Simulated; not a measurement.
A set of cells, compared by their band gap.

Cell A: SrTiO3 (cubic perovskite, Pm-3m), 5 atoms in the cell; spin state with PBE: run without spin, k-point mesh 10×10×10 on the run's own vectors.
SrTiO$_{3}$ is taken in the cubic space group Pm-3m (No. 221), the cubic perovskite structure, Pearson symbol cP5. Cell: a = b = c = 3.9365 Å, α = β = γ = 90.00°. Sr on 1a sees 12 O at 2.784 Å (cuboctahedral). Ti on 1b is coordinated by 6 O at 1.968 Å (octahedral). O on 3c sees 2 Ti at 1.968 Å and 4 Sr at 2.784 Å (octahedral). (Neighbours: up to the widest gap in distance over summed covalent radii, below 1.35, at either atom; cation-cation and far metal-metal contacts left out.)

Cell B: KTaO3 (cubic perovskite, Pm-3m), 5 atoms in the cell, k-point mesh 8×8×8 on the run's own vectors.
KTaO3 is taken in the cubic space group Pm-3m (No. 221), the cubic perovskite structure, Pearson symbol cP5. Cell: a = b = c = 4.023 Å, α = β = γ = 90.00°. K on 1b has 12 O at 2.845 Å (cuboctahedral). Ta on 1a has 6 O at 2.012 Å (octahedral). O on 3d is coordinated by 2 Ta at 2.012 Å and 4 K at 2.845 Å (octahedral). (Neighbours: up to the widest gap in distance over summed covalent radii, below 1.35, at either atom; cation-cation and far metal-metal contacts left out.)

All numbers come from an electronic-structure code, plane waves with PAW, its PAW set soft_1, cutoff 500 eV. The structures are at rest with PBE; other levels are single points on them. Neutral cells; Fermi-Dirac smearing of at most 0.05 eV in the solids, energies taken to zero width. The lattices are those relaxed with PBE, so at other levels the solids can be strained. The structures are the rest points that the relaxations reached, not proven lowest. Spin-orbit coupling is left out. A dispersion term ran beside these levels; it doesn't touch the electrons. Gaps are highest filled to lowest empty Kohn-Sham level on the run's k-point mesh, states of defects and surfaces included; edges off the mesh make the true gap smaller, and under 0.08 eV counts as none; a gap is called direct where the least direct separation is within 0.02 eV of it.

Q: Predict the band gap (eV) of each cell with r2SCAN.

A: 
```tsv
cell	r2SCAN
A	2.21 (indirect)
B	2.57 (indirect)
```

With r2SCAN the value of B exceeds that of A by 0.36 eV.
